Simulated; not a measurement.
## Step by step: energy change on adding Ag to slab B from Ag (fcc)

Subject: the energy change on adding Ag to slab B from Ag (fcc). Reaction: cell B + Ag (fcc) → cell A. The sign is products less reactants.

A: a slab of TiN (rock salt, Fm-3m) cut along (100), 55 atoms, square cell of 9.01 Å (81.2 Å²), symmetry P4mm within 0.02 Å, 6.8 Å thick under 16 Å of vacuum, in-plane vectors held at the crystal's; planes from bottom to top: Ti9N9 × 3 | Ag, its two faces unlike (dipole correction applied); added, foreign or displaced atoms, above the top plane: Ag bound to 1 N at 2.54 Å and 4 Ti at 3.33 Å; partly filled levels (a metallic host or states in the gap) with PBE; against B it holds Ag more, on a cell with 18 atoms a plane. Spin state of A with PBE: run without spin.

B: a slab of TiN (rock salt, Fm-3m) cut along (100), 54 atoms, square cell of 9.01 Å (81.2 Å²), symmetry P4/mmm within 0.02 Å, 4.4 Å thick under 16 Å of vacuum, in-plane vectors held at the crystal's; planes from bottom to top: Ti9N9 × 3; all atoms within 0.5 Å of the crystal's sites, so no reconstruction; spin state with PBE: no moments.

Setting: static, neutral cells (PAW) whose structures rest at the PBE level. The program runs with its default PAW set. Other levels take these structures. The lattices are those relaxed with PBE, so at other levels the solids can be strained. Larger cells are relaxed from a start prepared with the learned potential CHGNet, on a coarser mesh till forces fall under 0.03 eV/Å, which some starts already meet. A dispersion term (D3(BJ), or D4 for r2SCAN) was computed beside these levels and is taken off wherever the name lacks it. Cell A has symmetry P4mm within 0.02 Å and got no random move, so less symmetric positions, which may lie lower, weren't tried.

Total energies of the cells in eV, at zero smearing width. They compare only within one column; the weights balance every element.

```csv
cell,atoms,weight,r2SCAN
A: TiN(100) slab with Ag,55,+1,-85700.07790
B: TiN(100) slab,54,−1,-78097.98607
Ag (fcc),1,−1,-7603.94022
```

r2SCAN: (-85700.07790) − (-78097.98607) − (-7603.94022) = 1.848 eV.

What follows from the r2SCAN value: Per mole of the reaction as written, 1.848 eV × 96.485 = 178.3 kJ.
